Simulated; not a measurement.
Start of a relaxation of ceria (0 0 1) on cubic SrTiO3 (0 0 1) (film strained to the substrate, started from cuts of the bulks and a machine-learned relaxation; slabs Sr3Ti4O11 and Ce5O12, which can lie off the formulas), prepared with a machine-learned potential:

```yaml
crystal:
  lattice:
    - [3.93679, 0.00000, -0.05609]
    - [0.00000, 3.93679, -0.01797]
    - [-0.09367, -0.79153, 29.15750]
  atoms:
    - { symbol: Sr, position: [0.88308, 0.02829, 0.10107] }
    - { symbol: Ti, position: [0.36818, 0.51848, 0.02986] }
    - { symbol: O, position: [0.86879, 0.50604, 0.03855] }
    - { symbol: O, position: [0.37134, 0.00445, 0.04030] }
    - { symbol: O, position: [0.38311, 0.52448, 0.10324] }
    - { symbol: Sr, position: [0.90738, 0.06071, 0.23754] }
    - { symbol: Ti, position: [0.39563, 0.54324, 0.16972] }
    - { symbol: O, position: [0.89593, 0.54351, 0.17026] }
    - { symbol: O, position: [0.39754, 0.04318, 0.17035] }
    - { symbol: O, position: [0.40687, 0.56035, 0.23788] }
    - { symbol: Sr, position: [0.92443, 0.09412, 0.37298] }
    - { symbol: Ti, position: [0.41661, 0.57820, 0.30542] }
    - { symbol: O, position: [0.91660, 0.57871, 0.30511] }
    - { symbol: O, position: [0.41669, 0.07813, 0.30510] }
    - { symbol: O, position: [0.42625, 0.59615, 0.37242] }
    - { symbol: Ti, position: [0.41528, 0.60159, 0.44611] }
    - { symbol: O, position: [0.93969, 0.62228, 0.43244] }
    - { symbol: O, position: [0.43913, 0.11535, 0.43264] }
    - { symbol: Ce, position: [0.25208, 0.81074, 0.64085] }
    - { symbol: Ce, position: [0.73744, 0.29647, 0.54832] }
    - { symbol: Ce, position: [0.28638, 0.86230, 0.82791] }
    - { symbol: Ce, position: [0.75836, 0.33693, 0.73420] }
    - { symbol: Ce, position: [0.82360, 0.40465, 0.92142] }
    - { symbol: O, position: [0.75827, 0.79362, 0.59461] }
    - { symbol: O, position: [0.25569, 0.29025, 0.59515] }
    - { symbol: O, position: [0.24113, 0.38118, 0.50493] }
    - { symbol: O, position: [0.64041, 0.78221, 0.50483] }
    - { symbol: O, position: [0.76821, 0.84774, 0.77716] }
    - { symbol: O, position: [0.26791, 0.34882, 0.78008] }
    - { symbol: O, position: [0.24923, 0.32505, 0.68758] }
    - { symbol: O, position: [0.74964, 0.82505, 0.68599] }
    - { symbol: O, position: [0.85217, 0.92780, 0.95420] }
    - { symbol: O, position: [0.34402, 0.46056, 0.96738] }
    - { symbol: O, position: [0.30217, 0.37541, 0.87298] }
    - { symbol: O, position: [0.79608, 0.87337, 0.86775] }
```

Method: PBE (plane waves to 420 eV, PAW). Spin–orbit coupling is left out; the runs are not spin-polarised; cerium has no Hubbard term. Its k-point mesh 6×6×1, Fermi–Dirac width 0.05 eV.

Held fixed: cell quantities a, b, gamma; free forces relaxed under 0.04 eV/Å.

Q: What does it relax into, and how much energy is released?

A: The energy falls by 1.221 eV, and the end has space group P1.

```yaml
crystal:
  lattice:
    - [3.93692, 0.00007, -0.04659]
    - [-0.00030, 3.93662, -0.04090]
    - [-0.01900, -0.95990, 29.46169]
  atoms:
    - { symbol: Sr, position: [0.84788, 0.98942, 0.09807] }
    - { symbol: Ti, position: [0.34436, 0.46767, 0.02799] }
    - { symbol: O, position: [0.83987, 0.46919, 0.03973] }
    - { symbol: O, position: [0.34067, 0.96911, 0.04023] }
    - { symbol: O, position: [0.34464, 0.49027, 0.10803] }
    - { symbol: Sr, position: [0.86082, 0.03369, 0.23758] }
    - { symbol: Ti, position: [0.35438, 0.51305, 0.16924] }
    - { symbol: O, position: [0.84921, 0.51129, 0.17622] }
    - { symbol: O, position: [0.34967, 0.01122, 0.17617] }
    - { symbol: O, position: [0.35399, 0.53383, 0.24437] }
    - { symbol: Sr, position: [0.88104, 0.07190, 0.37255] }
    - { symbol: Ti, position: [0.37090, 0.55428, 0.30690] }
    - { symbol: O, position: [0.85868, 0.55543, 0.31152] }
    - { symbol: O, position: [0.36210, 0.05524, 0.31107] }
    - { symbol: O, position: [0.35470, 0.58621, 0.37972] }
    - { symbol: Ti, position: [0.39480, 0.56932, 0.44756] }
    - { symbol: O, position: [0.90179, 0.67883, 0.44459] }
    - { symbol: O, position: [0.41085, 0.12054, 0.43250] }
    - { symbol: Ce, position: [0.30934, 0.84031, 0.64007] }
    - { symbol: Ce, position: [0.80525, 0.31982, 0.54809] }
    - { symbol: Ce, position: [0.32468, 0.90054, 0.82445] }
    - { symbol: Ce, position: [0.81716, 0.37037, 0.73218] }
    - { symbol: Ce, position: [0.83229, 0.43098, 0.91791] }
    - { symbol: O, position: [0.80268, 0.82321, 0.58576] }
    - { symbol: O, position: [0.30412, 0.32187, 0.59679] }
    - { symbol: O, position: [0.28455, 0.38619, 0.50873] }
    - { symbol: O, position: [0.76126, 0.77090, 0.48898] }
    - { symbol: O, position: [0.82051, 0.88359, 0.77253] }
    - { symbol: O, position: [0.32098, 0.38527, 0.77888] }
    - { symbol: O, position: [0.31319, 0.35558, 0.68717] }
    - { symbol: O, position: [0.81318, 0.85314, 0.68011] }
    - { symbol: O, position: [0.83315, 0.93967, 0.94881] }
    - { symbol: O, position: [0.33572, 0.44645, 0.96697] }
    - { symbol: O, position: [0.32897, 0.41683, 0.87213] }
    - { symbol: O, position: [0.82796, 0.91419, 0.86274] }
```
